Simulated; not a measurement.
Here is the system:

Host crystal: wurtzite ZnO, with a band gap (PBE, scalar-relativistic without spin-orbit coupling).

End structure of NH3 on the 1x1 (10-10) surface of wurtzite ZnO (cut with top plane O + Zn), one in a 2x1 cell, started at the site 'top O':

```xyz
36
Lattice="6.5590 0.0000 0.0000 0.0000 5.2938 0.0000 0.0000 0.0000 28.5000" Properties=species:S:1:pos:R:3 pbc="T T T"
O      1.6397     1.9980     9.5337
O      4.9192     1.9980     9.5337
Zn     1.6397     5.4592     9.8703
Zn     4.9192     5.4592     9.8703
O      0.0000     4.6170    10.4747
O      3.2795     4.6170    10.4747
Zn     0.0000     2.6193    10.3425
Zn     3.2795     2.6193    10.3425
O      0.0000     1.9680    12.3364
O      3.2795     1.9680    12.3364
Zn     0.0000     5.2726    12.4339
Zn     3.2795     5.2726    12.4339
O      1.6397     4.6064    13.3227
O      4.9192     4.6064    13.3227
Zn     1.6397     2.5965    13.2567
Zn     4.9192     2.5965    13.2567
O      1.6387     1.9555    15.1488
O      4.9181     1.9693    15.1666
Zn     1.6388     5.2529    15.2136
Zn     4.9181     5.2632    15.2131
O     -0.0008     4.6147    16.1159
O      3.2786     4.6148    16.1162
Zn     0.0187     2.6232    16.0478
Zn     3.2587     2.6233    16.0478
O      0.0175     1.9776    17.9662
O      3.2589     1.9777    17.9664
Zn    -0.0025     5.2638    18.0451
Zn     3.2791     5.2639    18.0457
O      1.6384     4.6438    18.9329
O      4.9180     4.6421    18.9139
Zn     1.6382     2.7278    18.9004
Zn     4.9178     2.8165    18.4756
N      1.6357     1.5109    20.5890
H      1.6370     0.5462    20.1387
H      2.4581     1.5973    21.1869
H      0.8086     1.5966    21.1805
```

Set-up: 36 atoms, 9.4 Å thick at the start under the adsorbate (thin: gaps and levels are the slab's own); mesh 3x4x1; 0.01 eV smearing; dipole correction on; 16 atoms held, the rest relaxed; no symmetry held; no spin, no spin-orbit, no U. At the end it is bonded to Zn. In D3-corrected PBE it is, or lies within 0.03 eV of, the lowest of the starts that converged.

A negative adsorption energy means that the adsorbate is more stable on the surface than in its reference.

Q: Give the adsorption energy against NH3(g) at the level PBE with D3(BJ) dispersion.

A: -120 kJ/mol

Q: Give the change of the step from the bottom to the top vacuum level, against the clean slab at the level PBE with D3(BJ) dispersion.

A: -2.06 eV
